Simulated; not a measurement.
System: wurtzite ZnTe (metastable phase). Method: r²SCAN+SOC (PAW).

Numerical settings: plane-wave cutoff 560 eV, 12×12×6 k mesh (along the axes of the cell as run), Fermi–Dirac smearing 0.01 eV, PAW data made under PBE.

Shape and atoms are relaxed at each volume.

The direct gap at Γ against volume; x = 100 ln(V/28.605 Å³). One gap is withheld.

```json
[
 {"V (Å³/atom)": "27.460", "x": "-4.09", "gap (eV)": "?"},
 {"V (Å³/atom)": "28.032", "x": "-2.02", "gap (eV)": "1.650"},
 {"V (Å³/atom)": "28.605", "x": "0.00", "gap (eV)": "1.550"},
 {"V (Å³/atom)": "29.177", "x": "1.98", "gap (eV)": "1.450"},
 {"V (Å³/atom)": "29.749", "x": "3.92", "gap (eV)": "1.358"}
]
```

Problem. Fit a straight line to the rows shown, give the volume deformation potential and predict the withheld gap.

Solution. Means of the 4 rows: x̄ = 0.970, ȳ = 1.5020 eV. Σ(x − x̄)(y − ȳ) = -0.9664 and Σ(x − x̄)² = 19.604, so the slope is -0.0493 eV per unit of x, and dE_g/d ln V = -4.9 eV. At x = -4.09: 1.5020 + (-0.0493) × (-4.09 − (0.970)) = 1.751 eV. The run gives 1.756 eV, 0.005 eV above the line.

Note: the bulk modulus comes from volumes at which shape and atoms were relaxed.
